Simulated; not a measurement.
The parent structure is Mg$_{3}$Sb$_{2}$ (space group P-3m1, No. 164; a = 4.5508 Å, c = 7.1806 Å).

Now apply this change: every Sb is replaced by Fe; the structure is relaxed again.

Levels (PAW): PBEsol (420 eV, scalar-relativistic without spin-orbit coupling); r2SCAN (500 eV, scalar-relativistic without spin-orbit coupling).

The geometry is relaxed with PBEsol.

- PBEsol largest site moment: 2.29 μB
- PBEsol magnetic state: ferromagnetic
- PBEsol pressure: 0.0 GPa

**Question.** How does going to r2SCAN change the largest site moment, magnetic state and pressure?

**Answer.** The largest site moment increases by 0.41 μB, from 2.29 μB to 2.70 μB; the magnetic state remains ferromagnetic; the pressure goes from zero to 3.7 GPa.

The magnetic state is the one reached from the starting moments; the real material's order can differ, and small cells can't hold many antiferromagnetic ones. Single points use the geometry relaxed with PBEsol. Their cutoffs differ, which shifts pressures a little. Stability against distortions was not tested. As relaxed here, Mg3Fe2 is a hypothetical phase, not in the database extracts checked. Mg3Fe2 changed shape or symmetry markedly on relaxing and may have left the parent's structure type.
